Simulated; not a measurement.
## NaCdF₃ (space group R3c, No. 161; a cell from a computed database, its experimental status unchecked)

```xyz
10
Lattice="2.8645 1.6538 5.0014 -2.8645 1.6538 5.0014 0.0000 -3.3077 5.0014" Properties=species:S:1:pos:R:3 pbc="T T T"
Na     0.0000     0.0000    10.6352
Na     0.0000     0.0000     3.1330
Cd     0.0000     0.0000    14.9712
Cd     0.0000     0.0000     7.4691
F     -0.9044    -1.4336     8.9896
F      1.6938    -0.0664     8.9896
F     -0.7893     1.5001     8.9896
F      0.7893    -1.8076     6.4889
F     -1.9601     0.2202     6.4889
F      1.1708     1.5874     6.4889
```

Method: r2SCAN/PAW, no spin-orbit coupling, earlier PAW set. k-mesh 7×7×7 (Γ-centred); smearing 0.05 eV (Fermi–Dirac).

```json
{
  "volume_per_atom": "14.22 Å³",
  "density": "4.49 g/cm³",
  "band_gap": "4.21 eV, direct at Γ",
  "electron_mass": "0.51 mₑ",
  "Lowest conduction-band minima above the VBM": "Γ 4.21 eV",
  "total_energy": "-2438.143 eV/atom (σ→0; compares only within this code and set-up)"
}
```

Masses are band curvatures over ±0.01 Å⁻¹ around the edge. Stability against distortions was not tested.
